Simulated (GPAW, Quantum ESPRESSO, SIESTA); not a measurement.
# Code comparison for ZnF2 (P4_2/mnm, 6 atoms in the cell)

Self-consistent single point.

```
CELL_PARAMETERS angstrom
      4.76925     0.00000     0.00000
      0.00000     4.76925     0.00000
      0.00000     0.00000     3.17706
ATOMIC_POSITIONS crystal
  Zn 0.50000 0.50000 0.50000
  Zn 0.00000 0.00000 0.00000
  F  0.69686 0.69686 0.00000
  F  0.30314 0.30314 0.00000
  F  0.80314 0.19686 0.50000
  F  0.19686 0.80314 0.50000
```

Shared settings, as Quantum ESPRESSO writes them: occupations = smearing; smearing = fd; degauss = 0.00147 Ry; K_POINTS = automatic 5 5 7 0 0 0. Potentials and cutoffs stand in the table.

```
code                                                                                                                                  model  pressure (GPa)  largest force (eV/Å)  gap on the mesh (eV)       cutoff
----------------  -------------------------------------------------------------------------------------------------------------------------  --------------  --------------------  --------------------  -----------
SIESTA            GGA PBE+U, numerical atomic orbitals DZP, PseudoDojo PBE standard norm-conserving potentials (rewritten from UPF to PSML)           -1.18                 0.049                 4.820  grid 350 Ry
GPAW                                                                                         PBE+U, GPAW PAW datasets PBE (gpaw-data 1.0.1)               –                 0.083                 4.484       950 eV
Quantum ESPRESSO                                                                          PBE+U, PSlibrary ultrasoft (PBE) pseudopotentials            0.37                 0.044                 4.316        55 Ry
```

Hubbard term: ortho-atomic; U Zn-3d 7 eV.

A dash marks a value that a program does not give, or that is left out as unsure.

Gaps are read on the mesh.

On SIESTA's run: spin polarisation is off. The U value is a test value.

The spread over the programs that give each value: pressure within 1.55 GPa; largest force within 0.039 eV/Å; gap on the mesh within 0.504 eV.

SIESTA uses small atom-centred bases, whose incompleteness enters pressures, forces and empty levels differently from a plane-wave cutoff. The pressure of GPAW is left out: its cutoff lies under the one at which its stress was checked. The same U acts on different projectors in each program, which moves gaps, moments and pressures. In the gap, SIESTA (by 0.420) lies more than 0.12 eV from the median of the plane-wave programs.

The starting cell comes from a database of computed structures (which also holds hypothetical and non-ambient phases and stackings), without a prior relaxation at this level. Its lattice was rescaled by a random factor within 2.5 % of one.

Left out of this page: unnamed code (on a method kept out of this collection); Elk (unsound by tests on forces, stress, charge or solver warnings).
